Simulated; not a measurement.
Starting geometry of a relaxation of a model of amorphous Si30N40W, as a machine-learned potential (CHGNet) left it. It is a model cell: composition and starting density were chosen by hand, and all elements were melted together. Formal charges leave 6 electrons over.

```
CELL_PARAMETERS angstrom
      9.30528     0.00000     0.00000
      0.00000     9.30528     0.00000
      0.00000     0.00000     9.30528
ATOMIC_POSITIONS crystal
  Si 0.77697 0.10956 0.72146
  Si 0.27531 0.90402 0.56603
  Si 0.05949 0.74026 0.00028
  Si 0.06315 0.99013 0.79484
  Si 0.49420 0.81420 0.37665
  Si 0.96787 0.45301 0.02953
  Si 0.71218 0.89190 0.50019
  Si 0.96003 0.61514 0.29365
  Si 0.53462 0.91564 0.78511
  Si 0.36738 0.66203 0.13060
  Si 0.93740 0.24244 0.57038
  Si 0.32366 0.20585 0.45016
  Si 0.62744 0.29029 0.45654
  Si 0.19614 0.40892 0.23496
  Si 0.98295 0.76858 0.55866
  Si 0.60859 0.09884 0.26535
  Si 0.24588 0.62793 0.44917
  Si 0.27299 0.71630 0.77334
  Si 0.93327 0.53093 0.75178
  Si 0.40621 0.43254 0.66281
  Si 0.79864 0.81676 0.81922
  Si 0.69064 0.57416 0.49588
  Si 0.92623 0.92533 0.24290
  Si 0.56453 0.13035 0.96903
  Si 0.07933 0.14189 0.38311
  Si 0.78050 0.27580 0.01173
  Si 0.11934 0.17366 0.05188
  Si 0.41167 0.37845 0.01401
  Si 0.32653 0.19555 0.78884
  Si 0.61683 0.87738 0.10167
  N  0.05598 0.06394 0.20879
  N  0.95968 0.87363 0.90234
  N  0.29186 0.56187 0.27926
  N  0.78540 0.56161 0.33790
  N  0.22362 0.05264 0.47649
  N  0.57223 0.44624 0.55718
  N  0.85781 0.68891 0.68460
  N  0.48127 0.22150 0.36477
  N  0.78306 0.46598 0.01286
  N  0.47131 0.08446 0.82172
  N  0.74701 0.20681 0.57093
  N  0.25254 0.72842 0.97499
  N  0.61140 0.73445 0.49762
  N  0.95712 0.09608 0.69245
  N  0.70534 0.93441 0.68879
  N  0.38924 0.84524 0.70703
  N  0.29302 0.57927 0.63288
  N  0.37334 0.37352 0.83844
  N  0.31996 0.79425 0.42775
  N  0.18560 0.09926 0.88446
  N  0.33819 0.26649 0.61845
  N  0.18071 0.29617 0.37489
  N  0.57198 0.29352 0.04009
  N  0.25607 0.30289 0.09374
  N  0.97039 0.39937 0.64779
  N  0.63829 0.81940 0.92034
  N  0.97008 0.27117 0.00175
  N  0.12629 0.83947 0.67173
  N  0.50252 0.76790 0.20026
  N  0.02570 0.57713 0.90552
  N  0.47924 0.53388 0.07164
  N  0.89208 0.88609 0.44347
  N  0.72193 0.26553 0.28599
  N  0.03006 0.47812 0.19676
  N  0.75924 0.96450 0.18361
  N  0.58125 0.97632 0.40675
  N  0.99143 0.76144 0.17531
  N  0.51473 0.03304 0.11289
  N  0.73626 0.14156 0.89442
  N  0.05908 0.64216 0.45037
  W  0.65509 0.44892 0.18540
```

All values below come from PBE, scalar-relativistic without spin-orbit coupling (plane waves to 420 eV, PAW). Sampling: the zone centre alone; Fermi-Dirac width 0.02 eV; no spin polarisation. The cell may change its volume and shape.

Bonds are counted up to Si-Si 2.60 Å, Si-N 2.26 Å, Si-W 2.74 Å, N-N 1.70 Å, N-W 2.56 Å, W-W 3.04 Å. Two cations that share two anions don't count as bonded, nor two that share one unless they lie closer than Si-Si 2.38 Å, Si-W 2.66 Å, W-W 2.95 Å.

Q: What does the relaxation do?

A: The energy falls by 70 meV/atom in 34 steps, and the largest force component goes from 1.50 to 0.017 eV/Å. The calculation finished and met its thresholds. The volume changes by +4.0 %, to 838.0 Å³ (the energy change holds a step of up to some meV/atom where a fresh plane-wave basis is taken at the new cell). Stress components of up to 0.1 GPa stay. Mean coordination at one set of cut-offs (metal atoms count anions alone where O, N, F or Cl are present): Si 3.97 to 4.03, N 3.05 to 3.00, W 5.00 to 5.00. A later run seeded with moments lost them.

Q: Which 6 atoms move most, and how (Å, apart from the cell's own change and a common shift)?

A: 
```
atom     dx     dy     dz
----  -----  -----  -----
N39   -0.33  -0.27  -1.24
W71    0.31  -0.30  -0.39
Si26   0.22   0.10  -0.52
N65    0.22  -0.48  -0.07
Si19  -0.41  -0.09   0.23
N60   -0.40   0.07   0.25
```
